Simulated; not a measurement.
Starting geometry of a relaxation of a model of amorphous C150, as a machine-learned potential (CHGNet) left it. It is a model cell: composition and starting density were chosen by hand, and all elements were melted together.

```xyz
150
Lattice="10.5891 0.0000 0.0000 0.0000 10.5891 0.0000 0.0000 0.0000 10.5891" Properties=species:S:1:pos:R:3 pbc="T T T"
C      6.4491     9.2787     9.8632
C      6.9367     5.3984     7.3132
C      3.3719     2.7175     3.9077
C      7.6294     7.8126     0.6062
C      6.5717     8.1456     7.1852
C     10.3509     6.3027     8.1346
C      1.1160     0.3950     1.1821
C      2.8970    10.2915    10.0028
C      2.4618     9.4331     4.9190
C     10.1754     3.8091     9.7538
C      1.9761     8.2700     2.5965
C      5.3555     2.1813     0.3296
C      6.3856    10.0476     8.6205
C      2.8750     6.4589     4.2880
C      3.4152     7.6925     6.5283
C      4.0912     2.6054     1.0311
C      4.3253     7.8048     3.0186
C      4.2463     4.7166     8.1565
C      2.9764     9.7441     0.8267
C      4.9561     8.7268     2.2574
C      9.9962     1.1713     4.1780
C      8.6130     2.4014     8.7193
C      5.6912     7.9660     9.7333
C      8.1794     1.1812     2.6844
C      6.2495     9.5802     7.3309
C      2.6820     5.3759     1.4786
C      1.7899     8.7455     1.1644
C      0.2718     9.6407     6.8490
C      4.6778     4.7621     4.0468
C      7.5253     4.1473     7.5303
C      3.9428     3.7851     3.3189
C      0.8361     0.3134     7.1503
C      6.7583     3.8935     9.7384
C      4.6472     5.5137     0.0784
C      4.4162     4.3585     9.6159
C      2.5548     6.5277     0.6413
C      9.8037     4.3958     2.5034
C      6.1108     1.7453     8.1251
C      1.7443     7.5875     0.2294
C      8.9596     7.8593     5.1305
C     10.5825     6.4375     2.2816
C      2.3808     2.6359     6.8265
C      8.2352     8.8031     4.2892
C      8.4177     2.5390     2.5700
C      0.8746     8.9863     9.0152
C      0.9019     8.2734     3.5297
C      9.9170     6.5086     6.7607
C      3.7559     0.6493     5.1069
C      4.9301     2.5444     8.3361
C      9.1306     8.8873     2.1219
C      9.9050     6.9140     4.5591
C      6.9852     4.9868     4.9531
C      4.4253     3.5803     7.3545
C      2.4324     0.2486     1.7252
C      3.9956     4.9306     1.3205
C      2.1081     5.6131     8.6524
C      2.9376     2.7856     0.2311
C      1.0973     8.9784     4.6790
C      0.0578     7.2258     3.4103
C      7.7612     4.4072     1.2357
C      7.9883     6.7712     8.5187
C     10.1908     1.3142    10.1272
C      0.6930     1.1931     6.0938
C      3.6607     3.0476     6.3304
C      4.3507    10.2226     5.8871
C      7.5578     3.0860     1.6057
C      7.5096     3.1787     6.5672
C      3.8146     6.7798     0.0515
C      4.4017     9.1507     0.8960
C      6.0640     5.8678     0.2159
C      9.7256     2.4620     9.5223
C      9.5196     3.2112     3.1233
C      9.3836     0.1780     9.7049
C      2.5112     0.7083     2.9890
C      6.6765     6.2711     8.3916
C      0.0554     0.4627     5.1219
C      8.2906     1.3254     7.9243
C      6.3414     3.0141     4.5403
C      9.2249     6.4500     1.8142
C      3.4428     9.0262     5.8743
C      7.7898     8.9815    10.4718
C      5.2401     0.7757    10.2481
C      6.2261     1.1032     6.0154
C      6.4595     7.1460     0.1546
C      6.1342     0.7521     9.0317
C      6.4527     7.2927     5.9085
C      1.7073     4.5431     2.1763
C      6.8749     8.7060     3.8623
C      8.9994     9.7359    10.5559
C      5.6350     7.3546     8.2252
C      7.3958     3.6329     5.2882
C      1.1981     2.4917     6.0115
C      6.6298     2.1010     1.1496
C      4.1178     7.1034     7.6208
C      9.8425     9.4367     1.0246
C      6.8983     4.7772     0.2078
C      1.2748     7.7249     9.5385
C      5.5875    10.0973     0.4627
C      4.2618     3.7493     1.9404
C     10.3470     5.9398     5.5004
C      1.0148     6.4891     8.6936
C     10.4399     9.0219     8.0159
C      4.4360     7.9677    10.4900
C      2.4844     6.7913     5.7029
C      5.6070     1.9803     5.0684
C      3.1114     3.7664     9.8773
C      6.3917    10.3054     1.7108
C      2.9549     7.5216     3.1325
C      8.9969     9.5274     3.3138
C      5.4506     3.2376     9.6487
C      0.6543     1.4611     0.4590
C      1.4229     2.7440     0.5954
C      6.1249     7.7635     4.6060
C      8.7786     5.1160     1.8447
C      1.8212    10.1159     9.1175
C      1.6893     0.5719     8.1663
C      3.8838     0.6399     9.6289
C      1.7691     3.0692     2.0763
C      9.1263     4.6681     9.2865
C      6.7374     5.9202     6.0071
C      4.0880     2.0814     5.0941
C      7.0317     0.8942     1.8216
C     10.2266     2.6186     4.1783
C      7.9642     3.7499     8.8579
C      2.4053     2.1616     3.0487
C      0.1091     9.6037     5.4515
C      1.9601     5.6544     5.1581
C      9.1435     5.9703     8.8522
C      8.7484     0.0889     8.4225
C      5.6315    10.4348     6.3347
C      5.9581     4.3693     4.1507
C      6.1945     9.2389     2.6660
C      4.2877     6.0256     4.3431
C      1.9736     4.4441     9.4507
C      7.1494     1.7788     7.0080
C      3.7538     1.6085     8.6244
C      9.0166     9.2663     7.9717
C      2.8466     0.0913     4.2612
C      0.4388     5.0917     2.3216
C      3.4974     5.8661     8.0752
C      8.1242     8.0401     7.6308
C      9.0884     0.4323     3.3572
C      0.6122     9.7148     1.0467
C      8.5591     7.6268     1.6634
C      2.5700     1.6760     7.9225
C      5.0655     7.1234     3.9936
C      0.8885     3.8521    10.1796
C      0.5723     3.3605     5.0820
C      0.7262     4.8771     5.2157
C      8.9448     7.4619     6.5034
```

Level of theory: PBE, scalar-relativistic without spin-orbit coupling (plane waves to 420 eV, PAW). Sampling: one k-point at (1/4, 1/4, 1/4); Fermi-Dirac width 0.05 eV; no spin polarisation. One k-point is coarse where levels lie close to the Fermi energy, as here: forces can move by some tenths of an eV/Å on a denser mesh. The cell may change its shape at fixed volume.

Bonds are counted up to C-C 1.82 Å.

Question: What does the relaxation do?

Answer: The energy falls by 58 meV/atom in 42 steps, and the largest force component goes from 3.23 to 0.016 eV/Å. The calculation finished and met its thresholds. Stress components of up to 5.0 GPa stay. Mean coordination at one set of cut-offs (metal atoms count anions alone where O, N, F or Cl are present): C 3.13 to 3.23.

Question: How do the atoms move (Å, apart from the cell's own change and a common shift)?

Answer: 
| atom | dx | dy | dz |
|---|---|---|---|
| C59 | -0.25 | 0.38 | -0.42 |
| C6 | 0.04 | 0.61 | -0.07 |
| C39 | -0.24 | -0.24 | 0.52 |
| C79 | 0.25 | -0.03 | -0.51 |
| C41 | 0.28 | 0.19 | -0.45 |
| C28 | -0.50 | -0.15 | 0.18 |
| C102 | 0.01 | -0.49 | 0.21 |
| C50 | 0.36 | -0.35 | 0.09 |
| C126 | -0.41 | -0.23 | 0.04 |
| C76 | -0.42 | -0.11 | 0.06 |
| C38 | -0.17 | -0.09 | -0.39 |
| C3 | -0.02 | 0.12 | 0.40 |
| C114 | 0.24 | -0.03 | -0.33 |
| C64 | -0.22 | -0.07 | -0.32 |
| C40 | 0.17 | 0.34 | -0.08 |
| C97 | -0.12 | -0.15 | 0.33 |
| C63 | -0.34 | -0.14 | 0.07 |
| C42 | -0.14 | -0.28 | -0.18 |
| C100 | -0.08 | 0.14 | -0.27 |
| C51 | -0.10 | 0.12 | -0.27 |
| C32 | -0.26 | -0.16 | 0.07 |
| C145 | -0.08 | -0.22 | -0.17 |
| C67 | 0.27 | -0.03 | -0.08 |
| C45 | -0.01 | -0.13 | 0.25 |
| C85 | -0.17 | -0.04 | -0.21 |
| C71 | -0.10 | 0.08 | 0.24 |
| C11 | 0.11 | -0.01 | 0.24 |
| C125 | -0.11 | 0.10 | 0.22 |
| C27 | 0.09 | -0.01 | 0.24 |
| C144 | 0.11 | -0.16 | -0.16 |
| C47 | 0.01 | 0.17 | -0.18 |
| C116 | -0.10 | -0.22 | -0.06 |
| C142 | -0.09 | 0.03 | -0.23 |
| C118 | 0.00 | 0.08 | 0.23 |
| C109 | -0.09 | 0.06 | -0.22 |
| C92 | -0.19 | -0.13 | -0.01 |
| C26 | 0.15 | -0.02 | 0.18 |
| C95 | 0.19 | -0.12 | 0.04 |
| C127 | -0.11 | 0.05 | 0.20 |
| C49 | -0.08 | 0.00 | -0.21 |
| C135 | 0.22 | -0.01 | -0.02 |
| C36 | 0.10 | -0.03 | 0.20 |
| C121 | 0.16 | -0.16 | -0.01 |
| C43 | -0.07 | 0.15 | -0.14 |
| C60 | 0.10 | 0.07 | -0.18 |
| C53 | -0.15 | 0.03 | -0.15 |
| C24 | -0.04 | 0.09 | -0.19 |
| C83 | 0.00 | 0.04 | 0.21 |
| C101 | 0.04 | 0.15 | 0.14 |
| C62 | -0.05 | 0.08 | 0.18 |
| C136 | -0.08 | -0.09 | -0.17 |
| C30 | 0.19 | 0.02 | -0.08 |
| C108 | 0.06 | -0.08 | 0.17 |
| C21 | -0.19 | -0.02 | -0.05 |
| C99 | 0.04 | -0.16 | 0.12 |
| C31 | 0.16 | -0.06 | 0.11 |
| C128 | 0.08 | 0.18 | -0.03 |
| C131 | 0.18 | 0.04 | -0.07 |
| C14 | 0.08 | -0.06 | 0.17 |
| C18 | -0.16 | -0.05 | -0.10 |
| C89 | 0.08 | -0.02 | 0.17 |
| C7 | 0.16 | 0.04 | -0.10 |
| C87 | 0.04 | 0.10 | 0.16 |
| C91 | 0.17 | -0.04 | -0.08 |
| C139 | 0.11 | 0.15 | 0.01 |
| C104 | 0.03 | -0.03 | 0.18 |
| C140 | -0.18 | -0.02 | -0.03 |
| C143 | 0.16 | -0.02 | 0.10 |
| C148 | -0.18 | 0.01 | 0.01 |
| C74 | -0.05 | 0.11 | 0.14 |
| C110 | -0.07 | 0.04 | -0.16 |
| C44 | 0.02 | 0.10 | -0.15 |
| C129 | 0.11 | 0.02 | 0.14 |
| C120 | 0.17 | -0.01 | -0.06 |
| C37 | 0.10 | 0.11 | -0.10 |
| C147 | -0.02 | 0.07 | 0.16 |
| C52 | 0.16 | -0.05 | -0.05 |
| C58 | -0.10 | -0.02 | 0.14 |
| C122 | -0.03 | 0.11 | -0.13 |
| C29 | 0.16 | 0.05 | -0.03 |
| C66 | 0.02 | 0.09 | -0.14 |
| C88 | -0.05 | 0.15 | 0.01 |
| C48 | 0.12 | -0.11 | -0.03 |
| C54 | 0.12 | 0.10 | 0.03 |
| C115 | -0.05 | -0.14 | 0.05 |
| C73 | 0.07 | 0.03 | 0.14 |
| C112 | 0.00 | 0.07 | 0.14 |
| C9 | -0.09 | 0.02 | 0.13 |
| C2 | 0.13 | -0.07 | -0.06 |
| C119 | 0.11 | 0.08 | -0.07 |
| C22 | -0.02 | 0.04 | 0.15 |
| C33 | -0.03 | 0.06 | -0.14 |
| C81 | 0.02 | 0.05 | 0.14 |
| C65 | 0.07 | -0.12 | -0.04 |
| C150 | -0.04 | 0.07 | -0.12 |
| C123 | -0.14 | 0.01 | -0.02 |
| C70 | -0.08 | -0.04 | 0.11 |
| C15 | -0.06 | 0.06 | 0.12 |
| C55 | 0.10 | -0.06 | 0.09 |
| C130 | 0.08 | -0.11 | -0.03 |
| C93 | -0.03 | 0.08 | -0.10 |
| C82 | -0.06 | 0.02 | -0.11 |
| C77 | 0.06 | 0.00 | 0.12 |
| C10 | -0.03 | 0.09 | 0.09 |
| C90 | 0.08 | -0.08 | 0.05 |
| C105 | 0.08 | 0.08 | 0.06 |
| C111 | 0.01 | 0.06 | 0.11 |
| C75 | 0.09 | -0.08 | -0.03 |
| C149 | -0.12 | 0.00 | -0.03 |
| C132 | -0.04 | 0.10 | -0.05 |
| C133 | 0.05 | -0.05 | 0.10 |
| C72 | -0.01 | 0.07 | -0.09 |
| C86 | 0.11 | -0.05 | -0.02 |
| C12 | -0.03 | 0.02 | -0.11 |
| C107 | -0.06 | 0.07 | -0.07 |
| C46 | 0.02 | 0.07 | 0.09 |
| C61 | 0.09 | 0.05 | 0.05 |
| C78 | 0.10 | 0.01 | -0.05 |
| C96 | -0.02 | 0.05 | -0.10 |
| C134 | -0.06 | 0.01 | 0.09 |
| C146 | 0.03 | 0.06 | 0.09 |
| C137 | 0.10 | 0.04 | -0.01 |
| C117 | -0.06 | -0.02 | -0.08 |
| C16 | -0.01 | -0.10 | 0.01 |
| C19 | 0.06 | -0.03 | 0.07 |
| C98 | -0.03 | 0.04 | -0.08 |
| C25 | 0.05 | -0.07 | -0.04 |
| C138 | -0.04 | -0.02 | 0.08 |
| C80 | -0.05 | 0.01 | 0.07 |
| C35 | -0.05 | -0.01 | -0.07 |
| C124 | 0.06 | 0.04 | -0.04 |
| C17 | 0.04 | -0.07 | 0.01 |
| C23 | 0.06 | -0.03 | 0.04 |
| C84 | 0.01 | -0.03 | 0.07 |
| C5 | 0.06 | -0.05 | -0.01 |
| C4 | -0.03 | -0.01 | 0.07 |
| C1 | 0.04 | 0.03 | 0.05 |
| C57 | -0.05 | 0.02 | 0.03 |
| C34 | -0.05 | -0.03 | -0.02 |
| C141 | 0.04 | 0.00 | -0.04 |
| C56 | -0.06 | 0.00 | 0.01 |
| C20 | 0.00 | -0.03 | -0.04 |
| C106 | -0.05 | -0.01 | 0.01 |
| C8 | -0.01 | -0.05 | 0.01 |
| C113 | 0.04 | 0.03 | 0.00 |
| C94 | -0.01 | -0.03 | 0.02 |
| C13 | 0.03 | 0.00 | -0.01 |
| C68 | -0.01 | -0.02 | 0.02 |
| C69 | 0.02 | 0.00 | -0.02 |
| C103 | 0.02 | 0.00 | -0.02 |
